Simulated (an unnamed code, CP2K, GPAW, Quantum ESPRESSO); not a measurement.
## Code comparison for a (001) slab of Ca (cut from a parent of space group no. 225; 4 atoms in the cell)

Self-consistent single point, at a second geometry (lattice scaled in the plane by 0.98). First geometry:

```yaml
crystal:
  lattice:
    - [3.90082, 0.00000, 0.00000]
    - [-3.90082, 3.90082, 0.00000]
    - [0.00000, 0.00000, 22.36530]
  atoms:
    - { symbol: Ca, position: [0.00000, 0.00000, 0.43766] }
    - { symbol: Ca, position: [0.00000, 0.50000, 0.31299] }
    - { symbol: Ca, position: [0.00000, 0.00000, 0.68702] }
    - { symbol: Ca, position: [0.00000, 0.50000, 0.56234] }
```

Shared settings, as the unnamed code writes them: kpoints.mp_grid.grid = 9 9 1; scf.occupations.method = fermi_dirac; scf.occupations.width = 0.1 eV. Potentials and cutoffs stand in the table.

```
code                                                                                model  ΔF from the first geometry (meV/atom)  largest force (eV/Å)       cutoff
----------------  -----------------------------------------------------------------------  -------------------------------------  --------------------  -----------
GPAW                                         PBE, GPAW PAW datasets PBE (gpaw-data 1.0.1)                                   -2.8                 0.088       600 eV
Quantum ESPRESSO          PBE, PseudoDojo standard norm-conserving (PBE) pseudopotentials                                   -3.7                 0.088        70 Ry
unnamed                                                            PBE, default PAW files                                   -3.6                 0.088      default
CP2K              PBE, GPW, DZVP-MOLOPT-SR-GTH basis, GTH-PBE potentials (GTH_POTENTIALS)                                    5.1                 0.079  grid 500 Ry
```

Size of the force on each atom (eV/Å): Sizes of forces hide their directions.

```tsv
code	Ca1	Ca2	Ca3	Ca4
GPAW	0.088	0.034	0.034	0.088
Quantum ESPRESSO	0.088	0.044	0.044	0.088
unnamed code	0.088	0.042	0.042	0.088
CP2K	0.079	0.063	0.063	0.079
```

The spread over the programs that give each value: ΔF from the first geometry within 8.8 meV/atom; largest force within 0.009 eV/Å.

CP2K uses small atom-centred bases, whose incompleteness enters pressures, forces and empty levels differently from a plane-wave cutoff. In the force vectors, CP2K (by 0.105) lies more than 0.08 eV/Å from the median of the plane-wave programs.

The starting cell comes from a database of computed structures (which also holds hypothetical and non-ambient phases and stackings), without a prior relaxation at this level. The slab is cut from that crystal, and its faces are unrelaxed. Its lattice was rescaled in the plane by a random factor within 2.5 % of one. For this run, on top of that: lattice scaled in the plane by 0.98.

Keys are those of the unnamed code.
